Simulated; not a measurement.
A run: HfO2 with a change (x(Zr) = 0.333, 9 atoms, Immm); the program, PBE, PAW, cutoff 420 eV, without spin-orbit coupling, earlier PAW set.

Input:

Input:
```yaml
crystal:
  lattice:
    - [-1.8045057616, 2.5520267673, 5.4137809733]
    - [1.8045057616, -2.5520267673, 5.4137809733]
    - [1.8045057616, 2.5520267673, -5.4137809733]
  atoms:
    - { symbol: Hf, position: [0.3331903745, 0.3331903745, 0] }
    - { symbol: Zr, position: [0, 0, 0] }
    - { symbol: Hf, position: [0.6668096255, 0.6668096255, 0] }
    - { symbol: O, position: [0.5822550841, 0.8328352342, 0.7494198499] }
    - { symbol: O, position: [0.2511709161, 0.5, 0.7511709161] }
    - { symbol: O, position: [0.9165846157, 0.1671647658, 0.7494198499] }
    - { symbol: O, position: [0.0834153843, 0.8328352342, 0.2505801501] }
    - { symbol: O, position: [0.7488290839, 0.5, 0.2488290839] }
    - { symbol: O, position: [0.4177449159, 0.1671647658, 0.2505801501] }
basis: { ecutwfc: 420, ecutrho_ratio: 4, xc_grid: 2, fft_grid_basis: typed }
kpoints: { mp_grid: { grid: [11, 11, 11] } }
hamiltonian:
  xc: pbe
  dispersion: none
  pseudopotentials: { paw: { folder: ./paw }, kind: paw }
scf: { occupations: { method: fermi_dirac, width: 0.05 }, convergence: { dr2_threshold: 0.0000000009 } }
output: { forces: true, stress: true }
checkpoint: { write: state.ck, write_every: 1000 }
```

Output (explanatory and most iteration lines left out):

```
Pseudopotential: Hf, paw, valence charge 26
Pseudopotential: Zr, paw, valence charge 12
Pseudopotential: O, paw, valence charge 6
Crystal: 9 atoms, lattice volume = 99.725 Å³
Basis set: ecut = 420 eV, 1945 PW (Γ), exchange–correlation on 90×90×90 points (8 copies of the dense FFT grid, shifted against one another)
Bands: 59, of which v1, the nominal top of the filled ones, is band 50 counted from 1 (49 counted from 0)
Symmetry: 8 space group operations
Space group: Immm (ITA 71), of the structure as read, at distance tolerance 4.6e-5 Å
k-points: 216 of 1331
Functional: x = pbe(κ = 0.804, μ = 0.2195149727645171), c = pbe(β = 0.06672455060314922)
SCF iter   1: F=—  HF=-39050.059792 eV  |F-HF|=—  |Δ(HF+E_count)|=         —  Δρ=8.23e-2  dr2=6.23e0  ethr=3.10e-3  ⟨swp⟩=5.7  Hψ=40449  notcnv=0
SCF iter   2: F=—  HF=-39048.727420 eV  |F-HF|=—  |Δ(HF+E_count)|=    1.33e0  Δρ=4.00e-2  dr2=1.50e0  ethr=3.10e-3  ⟨swp⟩=2.6  Hψ=27094  notcnv=0  defer=647
SCF 1 converged in 12 iterations: F = -39048.365494 eV  dr2 = 2.15e-10
SCF converged after 12 iterations
Free energy (F): -39048.365494 eV
Internal energy: -39048.365494 eV  (E = F + TS)
E sigma→0 (E₀):  -39048.365494 eV
Fermi energy:    15.379972 eV
--- Forces (eV/Å), atoms counted from 1 ---
  atom   1  Hf     0.00000000     0.00000000    -0.00220856
  atom   2  Zr     0.00000000     0.00000000    -0.00000000
  atom   3  Hf    -0.00000000    -0.00000000     0.00220856
  atom   4  O     -0.00000000     0.00059753    -0.00261992
  atom   5  O      0.00000000    -0.00186177    -0.00000000
  atom   6  O     -0.00000000     0.00059753     0.00261992
  atom   7  O      0.00000000    -0.00059753    -0.00261992
  atom   8  O     -0.00000000     0.00186177     0.00000000
  atom   9  O      0.00000000    -0.00059753     0.00261992
--- Stress (GPa, compression-positive) ---
        0.000255       0.000000       0.000000
        0.000000      -0.001408       0.000000
        0.000000       0.000000       0.006985
  P = ⅓ Tr σ = 0.0019 GPa (0.019 kbar)
```

These are small ordered cells, not random alloys; other orderings at the same x differ. With Hf present, leaving out spin-orbit coupling can change the band edges. No phonon test of stability was made. The cell was made from HfO2 by this change: x(Zr) = 0.333, 9 atoms, Immm.
